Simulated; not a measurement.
Subject: the energy of the reaction between neutral defects in AlN (wurtzite, P6₃mc). Reaction: cell B + 1/2 N2 (gas) → cell A. Negative: the products are lower in energy.

Cell A: a supercell of 96 sites of AlN (wurtzite, P6₃mc) with one empty Al site amid 4 N; one empty N site amid 4 Al; Al off the lattice sites (3 N at 1.84–1.98 Å and 1 Se at 2.17 Å); N off the lattice sites (3 Al at 1.82–2.02 Å and 1 Se at 1.87 Å); Se off the lattice sites (2 N at 1.87–2.33 Å and 3 Al at 2.17–2.37 Å); the closest two of these centres are 0.8 Å apart, the farthest 3.7 Å; spin state with PBE: run without spin, k-point mesh 3×2×2.
```
CELL_PARAMETERS angstrom
      9.38928     0.00000     0.00000
      0.00000    10.84181     0.00000
      0.00000     0.00000    10.03480
ATOMIC_POSITIONS crystal
  Al 0.16506 0.08606 0.24313
  Al 0.32897 0.16662 0.49870
  N  0.16120 0.08422 0.42989
  N  0.33591 0.16904 0.19280
  Al 0.99944 0.33601 0.25204
  Al 0.16699 0.41776 0.49969
  N  0.99964 0.33576 0.44131
  N  0.16644 0.41738 0.19046
  Al 0.15624 0.15368 0.78116
  Al 0.33863 0.17138 0.00535
  N  0.16375 0.09599 0.95596
  N  0.34025 0.18889 0.69364
  Al 0.99062 0.34721 0.74728
  Al 0.16684 0.41916 0.00046
  N  0.00011 0.33602 0.93871
  N  0.16577 0.41782 0.69131
  Al 0.16769 0.58427 0.24950
  Al 0.33603 0.66551 0.49903
  N  0.16775 0.58415 0.44006
  N  0.33493 0.66487 0.18817
  Al 0.99941 0.83300 0.24208
  Al 0.16675 0.90632 0.47754
  N  0.99522 0.83018 0.42970
  N  0.16856 0.91729 0.18607
  Al 0.16837 0.58514 0.74732
  Al 0.33567 0.66438 0.99951
  N  0.16845 0.58438 0.93827
  N  0.34636 0.64918 0.68912
  Al 0.99564 0.81869 0.74900
  Al 0.17024 0.92009 0.99430
  N  0.00324 0.83457 0.93779
  N  0.16594 0.83324 0.66303
  Al 0.49996 0.08295 0.25165
  Al 0.66522 0.16552 0.50098
  N  0.49805 0.08287 0.44262
  N  0.66580 0.16624 0.19049
  Al 0.33384 0.33529 0.25107
  Al 0.50152 0.41656 0.49840
  N  0.33307 0.33477 0.44035
  N  0.50125 0.41701 0.19097
  Al 0.49843 0.07959 0.74923
  Al 0.66586 0.16571 0.99983
  N  0.49874 0.08338 0.93985
  N  0.66595 0.16273 0.69110
  Al 0.34087 0.34970 0.75120
  Al 0.50293 0.41788 0.00178
  N  0.33456 0.33761 0.94171
  N  0.50879 0.41736 0.68855
  Al 0.50208 0.58377 0.24934
  Al 0.66847 0.66710 0.49732
  N  0.50280 0.58254 0.43845
  N  0.66801 0.66779 0.18958
  Al 0.33739 0.83245 0.24293
  Al 0.50162 0.91485 0.49958
  N  0.34035 0.82957 0.43077
  N  0.50278 0.91781 0.18696
  Al 0.51205 0.57905 0.75018
  Al 0.66927 0.66782 0.00039
  N  0.50456 0.58317 0.94070
  N  0.67133 0.66694 0.68848
  Al 0.35253 0.81101 0.75155
  Al 0.50343 0.91651 0.99707
  N  0.33692 0.83068 0.93978
  N  0.51638 0.90801 0.68957
  Al 0.83174 0.08366 0.25162
  Al 0.99978 0.16794 0.49784
  N  0.83229 0.08345 0.44176
  N  0.99495 0.17034 0.19360
  Al 0.66688 0.33261 0.24989
  Al 0.83121 0.41747 0.49791
  N  0.66665 0.33153 0.43963
  N  0.83283 0.41720 0.19026
  Al 0.83507 0.08379 0.74899
  Al 0.99184 0.17208 0.00816
  N  0.83358 0.08456 0.93978
  N  0.98947 0.18247 0.68996
  Al 0.66638 0.32831 0.74985
  Al 0.83231 0.41776 0.00078
  N  0.66732 0.33235 0.94090
  N  0.82467 0.41793 0.68804
  Al 0.83418 0.58420 0.24838
  Al 0.99994 0.66599 0.49890
  N  0.83371 0.58287 0.43756
  N  0.00122 0.66588 0.18682
  Al 0.66848 0.83432 0.24812
  Al 0.83544 0.91612 0.49691
  N  0.66896 0.83360 0.43777
  N  0.83409 0.91867 0.18717
  Al 0.82920 0.57975 0.75023
  Al 0.00220 0.66658 0.99770
  N  0.83414 0.58331 0.94057
  N  0.99302 0.65342 0.68921
  Al 0.67845 0.83143 0.74866
  Al 0.83592 0.91819 0.99802
  N  0.67145 0.83334 0.93923
  N  0.84360 0.91685 0.68846
  Se 0.24219 0.99190 0.68265
```

Cell B: a supercell of 96 sites of AlN (wurtzite, P6₃mc) with Se on a N site (4 Al at 2.30–2.36 Å); an odd number of electrons; spin state with PBE: net moment 1.0 μB a cell, k-point mesh 3×2×2.
```xyz
96
Lattice="9.3893 0.0000 0.0000 0.0000 10.8418 0.0000 0.0000 0.0000 10.0348" Properties=species:S:1:pos:R:3 pbc="T T T"
Al     1.5549     0.9065     2.4994
Al     3.0998     1.7696     5.0141
N      1.5443     0.9247     4.4089
N      3.1249     1.8019     1.9133
Al     9.3807     3.6127     2.5178
Al     1.5481     4.5289     5.0150
N      9.3872     3.6074     4.4249
N      1.5624     4.5215     1.9342
Al     1.5494     0.9044     7.5281
Al     3.1197     1.7926    10.0402
N      1.5543     0.9075     9.4353
N      3.1205     1.7925     6.9271
Al     9.3872     3.6168     7.5228
Al     1.5546     4.5108    10.0558
N      0.0010     3.6141     9.4374
N      1.5654     4.5136     6.9280
Al     1.5473     6.3385     2.5124
Al     2.8470     7.3889     5.1375
N      1.4906     6.3438     4.4316
N      3.0819     7.2535     1.8393
Al     9.3962     9.0431     2.4813
Al     1.5399     9.9936     5.0041
N      9.4442     9.0671     4.3696
N      1.5660     9.9522     1.8895
Al     1.5456     6.3010     7.5593
Al     3.0790     7.2560     9.9744
N      1.5484     6.3029     9.4486
N      3.0933     7.2473     6.9988
Al     9.3812     9.0315     7.5275
Al     1.5549     9.9488    10.0273
N      0.0001     9.0324     9.4380
N      1.5534     9.9466     6.9210
Al     4.6878     0.8950     2.5101
Al     6.2878     1.7295     5.0126
N      4.6787     0.9053     4.4240
N      6.2567     1.7873     1.9182
Al     3.1274     3.6067     2.5028
Al     4.6959     4.1992     5.1383
N      3.0977     3.5682     4.4236
N      4.6910     4.4642     1.8363
Al     4.6933     0.9027     7.5215
Al     6.2611     1.7931    10.0448
N      4.6896     0.9112     9.4341
N      6.2597     1.7963     6.9264
Al     3.0924     3.5825     7.5485
Al     4.6880     4.4571     9.9698
N      3.0989     3.5925     9.4407
N      4.6853     4.4674     7.0019
Al     4.6945     6.3262     2.0505
Al     6.6901     7.4898     5.1978
Se     4.7681     6.3710     4.3963
N      6.2959     7.2542     1.8041
Al     3.1154     9.0415     2.4942
Al     4.6857     9.9399     5.0034
N      3.0874     9.0921     4.4182
N      4.6773     9.9381     1.8994
Al     4.6827     6.3181     7.5259
Al     6.2971     7.2551     9.9431
N      4.6782     6.3146     9.4816
N      6.2646     7.2368     7.0508
Al     3.1231     9.0722     7.5371
Al     4.6862     9.9509    10.0335
N      3.1229     9.0614     9.4263
N      4.6938     9.9393     6.9206
Al     7.8290     0.8883     2.5160
Al     9.3792     1.8118     5.0166
N      7.8512     0.8714     4.4264
N      9.3843     1.8118     1.9135
Al     6.2540     3.5942     2.4992
Al     7.8176     4.5000     5.0022
N      6.2781     3.5270     4.4212
N      7.8133     4.4990     1.9030
Al     7.8319     0.9188     7.5384
Al     9.3852     1.8134    10.0402
N      7.8275     0.9168     9.4462
N      9.3887     1.8184     6.9307
Al     6.2858     3.5890     7.5422
Al     7.8266     4.5042    10.0367
N      6.2749     3.5924     9.4335
N      7.8199     4.5171     6.9222
Al     7.8162     6.3159     2.4741
Al    -0.0859     7.2814     5.0369
N      7.8592     6.2573     4.3586
N     -0.0064     7.2315     1.8991
Al     6.2556     9.0427     2.4731
Al     7.8591     9.8879     5.0373
N      6.2452     9.1299     4.3615
N      7.8293     9.9409     1.8931
Al     7.8491     6.3158     7.5469
Al     9.3874     7.2275    10.0349
N      7.8443     6.3027     9.4381
N      0.0236     7.2182     6.9641
Al     6.2692     9.0733     7.5466
Al     7.8319     9.9520    10.0279
N      6.2558     9.0732     9.4371
N      7.8346     9.9723     6.9644
```

Reference: an isolated N2 molecule (singlet) in a box of 11 × 11 × 13 Å.

Plane-wave PAW calculations with the program, its PAW set soft_1, cutoff 420 eV, 500 eV for r2SCAN. The structures are at rest with PBE, within the held lattices; other levels are single points on them. Neutral cells; Fermi-Dirac smearing of at most 0.05 eV in the solids, energies taken to zero width. The lattices are those relaxed with PBE, so at other levels the solids can be strained, which adds to the spread. Larger cells are relaxed from a start prepared with the learned potential CHGNet, on a coarser mesh till forces fall under 0.03 eV/Å, which some starts already meet. A dispersion term (D3(BJ), or D4 for r2SCAN) was computed beside these levels and is taken off wherever the name lacks it. Space groups of crystals are read within 0.01 Å. No zero-point or thermal terms. Cells are local rest points, mostly with their start's symmetry. Spin states are those reached from the starting moments, not proven ground states. No correction for cell size.

Problem. Estimate the value that r2SCAN returns for this input.

Solution. 2.82 eV, for cell B + 1/2 N2 (gas) → cell A.

Problem. How does the value move with the functional?

Solution. 
```
Level  value (eV)  less r2SCAN
-----  ----------  -----------
PBE          2.74        -0.08
```

The levels shown span 0.08 eV, from PBE (2.74) to r2SCAN (2.82).
